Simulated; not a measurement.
Starting structure for SiH3 on the 1x1 (111) surface of fcc Au (the real clean face reconstructs), one in a 2x2 cell, started at the site 'top Au'.

```
CELL_PARAMETERS angstrom
      5.87918     0.00000     0.00000
     -2.93959     5.09152     0.00000
      0.00000     0.00000    26.50000
ATOMIC_POSITIONS crystal
  Au 0.16667 0.33333 0.36414
  Au 0.16667 0.83333 0.36414
  Au 0.66667 0.33333 0.36414
  Au 0.66667 0.83333 0.36414
  Au 0.33333 0.16667 0.45529
  Au 0.33333 0.66667 0.45529
  Au 0.83333 0.16667 0.45529
  Au 0.83333 0.66667 0.45529
  Au 0.00000 0.00000 0.54471
  Au 0.00000 0.50000 0.54471
  Au 0.50000 0.00000 0.54471
  Au 0.50000 0.50000 0.54471
  Au 0.16667 0.33333 0.63586
  Au 0.16667 0.83333 0.63586
  Au 0.66667 0.33333 0.63586
  Au 0.66667 0.83333 0.63586
  Si 0.16667 0.33333 0.73020
  H  0.40480 0.33333 0.74907
  H  0.16667 0.57146 0.74907
  H  0.92854 0.09520 0.74907
```

These are PBE (plane waves to 420 eV, PAW) values and carry that method's errors.

Model: 20-atom slab, 7.2 Å thick at the start under the adsorbate (thin: gaps and levels are the slab's own), 6x6x1 mesh, Fermi-Dirac 0.1 eV, dipole correction, 8 atoms held, the rest relaxed; symmetry of the start imposed; spin-polarised, no spin-orbit, no U, no dispersion correction. Held atoms (counted from 1): 1, 2, 3, 4, 5, 6, 7, 8.

### Question
Which atoms move most when this structure relaxes, how far, and what energy is gained?

### Answer
the energy falls by 0.073 eV. The run ends with a moment of 0.0 μB a cell. At the end it is bonded to Au. In PBE it is, or lies within 0.03 eV of, the lowest of the starts that converged. Moves over a fifth of the largest (Å, atoms counted from 1):

```
atom    Δx    Δy    Δz
----  ----  ----  ----
Au13  0.00  0.00  0.19
H18   0.00  0.00  0.11
H19   0.00  0.00  0.11
H20   0.00  0.00  0.11
Si17  0.00  0.00  0.09
```

Path of the relaxation:

| step | E − E_final (eV) | largest force component (eV/Å) |
|---|---|---|
| 1 | 0.073 | 0.931 |
| 2 | 0.001 | 0.133 |
| 3 | 0.000 | 0.021 |
| 4 | 0.000 | 0.021 |
